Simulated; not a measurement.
The parent structure is InP in the zinc blende structure (space group F-43m, No. 216; a = 5.960 Å). Axes: x, y, z lie along the cube axes.

The values are results of DFT with PBE, PAW potentials and a 420 eV plane-wave cutoff, no spin-orbit coupling, earlier PAW set, not measurements.

Strains are applied to the cell and any free atomic positions relax; under biaxial strain the out-of-plane vector relaxes too; under stress the whole cell relaxes.

One change was made to it. Results:

The energy increases by 0.9 meV/atom; the band gap goes up by 0.01 eV (0.44 eV → 0.45 eV).

Task: Which of these changes matches the shifts?
A. uniaxial strain ε_xx = −3.90 %
B. biaxial strain −0.79 %, plane normal [001], relaxed out of plane
C. uniaxial stress, 3 GPa tension along x

Result: B, biaxial strain −0.79 %, plane normal [001], relaxed out of plane. For comparison, the band gap in the other runs: uniaxial strain ε_xx = −3.90 % gives 0.53 eV; uniaxial stress, 3 GPa tension along x gives 0.22 eV.

Semilocal Kohn–Sham gaps tend to fall short of experiment. Beyond what the load breaks, stability against distortions was not tested. The zero or small gap of InP under uniaxial stress, 3 GPa tension along x can change with the level of theory.
